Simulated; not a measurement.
```
CELL_PARAMETERS angstrom
      4.04948     0.00000     0.00000
     -2.02474     3.50695     0.00000
      0.00000     0.00000    23.22999
ATOMIC_POSITIONS crystal
  Zn 0.00000 0.00000 0.00044
  Se 0.00000 0.00000 0.10749
  Zn 0.66667 0.33333 0.14326
  Se 0.66667 0.33333 0.25008
  Zn 0.33333 0.66667 0.28580
  Se 0.33333 0.66667 0.39264
  Zn 0.00000 0.00000 0.42835
  Se 0.00000 0.00000 0.53519
  Zn 0.66667 0.33333 0.57117
  Se 0.66667 0.33333 0.67824
  Zn 0.00000 0.00000 0.71428
  Se 0.00000 0.00000 0.82131
  Zn 0.66667 0.33333 0.85735
  Se 0.66667 0.33333 0.96439
```

Level of theory: PBE (plane waves to 420 eV, PAW). Scalar-relativistic, without spin–orbit coupling; PBE gaps are too small against experiment. Its k-point mesh 9×9×2, Fermi–Dirac width 0.01 eV.

Which polytype is this, and how does it compare with the cubic form?

ZnSe 7H (hccchhh), stacking ACBACAC, hexagonality 57 %, space group P3m1 (a stacking that need not occur in nature); +2.6 meV/atom against 3C, layer spacing over a = 0.8195 (ideal 0.8165).
